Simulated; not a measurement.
Response to strain in Lu

Start from Lu in the hcp (Mg type) structure (space group P6_3/mmc, No. 194; relaxed with 0.1 eV smearing).

```
Lu
1.0
    3.44317     0.00000     0.00000
   -1.72159     2.98188     0.00000
    0.00000     0.00000     5.36685
Lu
2
Direct
  0.66667   0.33333   0.75000
  0.33333   0.66667   0.25000
```

Cartesian axes are those of the cell as printed.

Strains are applied to the cell and any free atomic positions relax.

The values are results of plane-wave PAW DFT at the PBEsol level (unnamed code 420 eV), no spin-orbit coupling, not measurements.

Notes on the quantities. energy relative to the base: free energy F; pressure: mean of the normal stresses, compression positive.

| change | energy relative to the base | pressure | volume per atom |
|---|---|---|---|
| base | 0 meV/atom | 0.0 GPa | 27.55 Å³ |
| uniaxial strain ε_xx = −3.00 % | +8.0 meV/atom | 1.6 GPa | 26.72 Å³ |
| uniaxial strain ε_xx = −2.50 % | (withheld) | (withheld) | 26.86 Å³ |
| uniaxial strain ε_xx = −2.00 % | +3.5 meV/atom | 1.0 GPa | 27.00 Å³ |
| uniaxial strain ε_xx = −1.50 % | +1.9 meV/atom | 0.8 GPa | 27.14 Å³ |
| uniaxial strain ε_xx = −1.00 % | +0.9 meV/atom | 0.5 GPa | 27.28 Å³ |
| uniaxial strain ε_xx = −0.50 % | +0.2 meV/atom | 0.3 GPa | 27.41 Å³ |
| uniaxial strain ε_xx = +1.00 % | +0.8 meV/atom | -0.5 GPa | 27.83 Å³ |
| uniaxial strain ε_xx = +1.50 % | +1.8 meV/atom | -0.7 GPa | 27.96 Å³ |
| uniaxial strain ε_xx = +3.00 % | +7.1 meV/atom | -1.4 GPa | 28.38 Å³ |

Problem. Some entries are withheld; estimate them.

Solution. 
- uniaxial strain ε_xx = −2.50 %, energy relative to the base: +5.5 meV/atom
- uniaxial strain ε_xx = −2.50 %, pressure: 1.3 GPa

Stability against distortions was not tested.
